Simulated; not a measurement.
# (AlP)6/(GaP)6 wurtzite (0001) superlattice on AlP (AlP and GaP held in this type, which need not be the stable form)

A (0001) superlattice of 6 layers of AlP and 6 of GaP (both in the wurtzite type), in-plane lattice that of AlP; the cell holds Al6P12Ga6 (AlP and GaP held in this type, which need not be the stable form). Offsets are the edge of GaP less that of AlP.

Levels used, each named beside its values: PBE (plane waves to 420 eV, PAW); HSE06 (plane waves to 420 eV, PAW). Geometries and values that name no level are of the first. Spin–orbit coupling is left out; PBE gaps are too small against experiment. Its k-point mesh 9×9×1, Fermi–Dirac width 0.01 eV. HSE06 ran on meshes of its own (6×6×3); its edges and gaps are taken over the mesh and over extra points off it, mostly where PBE has its edges.

```
Property                                                                          Value
------------------------------------------------------------------  -------------------
period                                                                          38.33 Å
in-plane lattice vector                                                         3.888 Å
PBE gap of the superlattice over the mesh and listed points off it              1.37 eV
slope of the mean potential energy in AlP                                +0.4 MV/cm × e
slope of the mean potential energy in GaP                                -0.5 MV/cm × e
valence offset, GaP less AlP (PBE)                                             +0.44 eV
valence offset, GaP less AlP (HSE06 edges on the PBE line-up)                  +0.49 eV
conduction offset, GaP less AlP (HSE06 edges on the PBE line-up)               -0.15 eV
alignment (HSE06 edges on the PBE line-up)                          type I (straddling)
```

```xyz
24
Lattice="3.8878 0.0000 0.0000 -1.9439 3.3669 0.0000 0.0000 0.0000 38.3263" Properties=species:S:1:pos:R:3 pbc="T T T"
Al     0.0000     2.2446     0.0112
P      0.0000     2.2446     2.4035
Al     1.9439     1.1223     3.2030
P      1.9439     1.1223     5.5942
Al     0.0000     2.2446     6.3934
P      0.0000     2.2446     8.7845
Al     1.9439     1.1223     9.5838
P      1.9439     1.1223    11.9750
Al     0.0000     2.2446    12.7746
P      0.0000     2.2446    15.1658
Al     1.9439     1.1223    15.9630
P      1.9439     1.1223    18.3545
Ga     0.0000     2.2446    19.1640
P      0.0000     2.2446    21.5578
Ga     1.9439     1.1223    22.3590
P      1.9439     1.1223    24.7540
Ga     0.0000     2.2446    25.5560
P      0.0000     2.2446    27.9511
Ga     1.9439     1.1223    28.7529
P      1.9439     1.1223    31.1479
Ga     0.0000     2.2446    31.9496
P      0.0000     2.2446    34.3446
Ga     1.9439     1.1223    35.1483
P      1.9439     1.1223    37.5444
```
